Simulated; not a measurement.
Starting structure for the (210) surface of germanium in its 1x1 cell, relaxed from an ideal cut (the real face may reconstruct), outermost plane spacing 0.64 Å in the ideal cut.

```
CELL_PARAMETERS angstrom
      5.76000     0.00000     0.00000
     -2.88000     6.43988     0.00000
      0.00000     0.00000    27.00000
ATOMIC_POSITIONS crystal
  Ge 0.90000 0.30000 0.29726
  Ge 0.30000 0.60000 0.32111
  Ge 0.20000 0.90000 0.34497
  Ge 0.60000 0.20000 0.36882
  Ge 0.50000 0.50000 0.39267
  Ge 0.90000 0.80000 0.41652
  Ge 0.80000 0.10000 0.44037
  Ge 0.20000 0.40000 0.46422
  Ge 0.10000 0.70000 0.48807
  Ge 0.50000 0.00000 0.51193
  Ge 0.40000 0.30000 0.53578
  Ge 0.80000 0.60000 0.55963
  Ge 0.70000 0.90000 0.58348
  Ge 0.10000 0.20000 0.60733
  Ge 0.00000 0.50000 0.63118
  Ge 0.40000 0.80000 0.65503
  Ge 0.30000 0.10000 0.67889
  Ge 0.70000 0.40000 0.70274
```

Method: PBE (plane waves to 420 eV, PAW).

Slab: 18 atoms, 10.9 Å thick at the start; k 5x4x1, smearing 0.025 eV, dipole-corrected; all atoms relaxed; held to the start's symmetry, so lower structures may exist; no spin (no spin-polarised run to compare, though such a face may carry moments), no spin-orbit, no U.

Problem. Which atoms move most when this structure relaxes, how far, and what energy is gained?

Solution. the energy falls by 1.83 eV. Moves over a fifth of the largest (Å, atoms counted from 1):

```tsv
atom	Δx	Δy	Δz
Ge1	0.49	-0.58	0.00
Ge18	-0.49	0.58	0.00
Ge2	-0.54	-0.23	0.33
Ge17	0.54	0.23	-0.33
Ge3	-0.26	0.25	-0.17
Ge16	0.26	-0.25	0.17
```

Path of the relaxation:

```
step  E − E_final (eV)  largest force component (eV/Å)
----  ----------------  ------------------------------
1                1.826                           0.432
2                1.217                           0.653
3                0.596                           0.541
4                0.187                           0.301
5                0.047                           0.144
7                0.009                           0.046
8                0.001                           0.024
9                0.000                           0.012
```
